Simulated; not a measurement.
```yaml
crystal:
  lattice:
    - [17.00000, 0.00000, 0.00000]
    - [0.00000, 18.00000, 0.00000]
    - [0.00000, 0.00000, 5.05170]
  atoms:
    - { symbol: Zn, position: [0.38780, 0.43882, 0.99365] }
    - { symbol: O, position: [0.40649, 0.44901, 0.39142] }
    - { symbol: Zn, position: [0.38780, 0.56118, 0.49365] }
    - { symbol: O, position: [0.40649, 0.55099, 0.89142] }
    - { symbol: Zn, position: [0.50000, 0.37764, 0.49365] }
    - { symbol: O, position: [0.50000, 0.39802, 0.89143] }
    - { symbol: Zn, position: [0.50000, 0.62236, 0.99365] }
    - { symbol: O, position: [0.50000, 0.60198, 0.39143] }
    - { symbol: Zn, position: [0.61220, 0.43882, 0.99365] }
    - { symbol: O, position: [0.59351, 0.44901, 0.39142] }
    - { symbol: Zn, position: [0.61220, 0.56118, 0.49365] }
    - { symbol: O, position: [0.59351, 0.55099, 0.89142] }
    - { symbol: H, position: [0.31812, 0.40083, 0.84765] }
    - { symbol: H, position: [0.36261, 0.42508, 0.48473] }
    - { symbol: H, position: [0.31812, 0.59917, 0.34765] }
    - { symbol: H, position: [0.36261, 0.57492, 0.98473] }
    - { symbol: H, position: [0.50000, 0.30164, 0.34767] }
    - { symbol: H, position: [0.50000, 0.35016, 0.98472] }
    - { symbol: H, position: [0.50000, 0.69836, 0.84767] }
    - { symbol: H, position: [0.50000, 0.64984, 0.48472] }
    - { symbol: H, position: [0.68188, 0.40083, 0.84765] }
    - { symbol: H, position: [0.63739, 0.42508, 0.48473] }
    - { symbol: H, position: [0.68188, 0.59917, 0.34765] }
    - { symbol: H, position: [0.63739, 0.57492, 0.98473] }
```

Method: PBE (plane waves to 420 eV, PAW). Mesh 1×1×6. No spin polarisation. One-dimensional cell, images about 11 Å apart. An idealised model, cut from the bulk lattice. It keeps the symmetry and period of its start, so it need not be a minimum against all distortions.

Q: Tabulate the two highest filled and two lowest empty levels along the axis, from the valence top.

A: 
```tsv
k (2π/c)	v2 (eV)	v1 (eV)	c1 (eV)	c2 (eV)
0.000	0.00	0.00	4.96	–
0.042	0.00	0.00	4.95	–
0.083	-0.01	-0.01	4.94	–
0.125	-0.01	-0.01	4.92	5.90
0.167	-0.02	-0.02	4.90	5.79
0.208	-0.03	-0.03	4.87	5.63
0.250	-0.03	-0.03	4.84	5.47
0.292	-0.04	-0.04	4.83	5.32
0.333	-0.04	-0.04	4.83	5.20
0.375	-0.04	-0.04	4.85	5.11
0.417	-0.04	-0.04	4.90	5.05
0.458	-0.03	-0.03	4.97	5.03
0.500	-0.03	-0.03	5.04	5.04
```
A dash stands for levels within 1 eV of the vacuum level or above it.
